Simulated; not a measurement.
Take NaCl in the rock salt structure (space group Fm-3m, No. 225) as the base.

```
NaCl
1.0
    0.00000     2.84777     2.84777
    2.84777     0.00000     2.84777
    2.84777     2.84777     0.00000
Na Cl
1 1
Cartesian
  0.00000   0.00000   0.00000
  2.84777   2.84777   2.84777
```

Cartesian axes are those of the cell as printed.

The values are results of PBE (plane waves to 420 eV, PAW, no spin-orbit coupling), not measurements.

It is then changed as follows: biaxial strain −0.83 %, plane normal [111], relaxed out of plane (Cartesian); in-plane vectors clamped, the third vector and the atoms free.

Task: What happens to the in-plane stress?

Result: The mean in-plane stress (compression positive) amounts to +0.4 GPa.

Task: How does this affect the energy relative to the base?

Result: The energy rises by 0.4 meV/atom.

Task: How does this affect the out-of-plane strain?

Result: The out-of-plane strain amounts to +0.65 %.

Stability against distortions was not tested.

The program is an electronic-structure code.
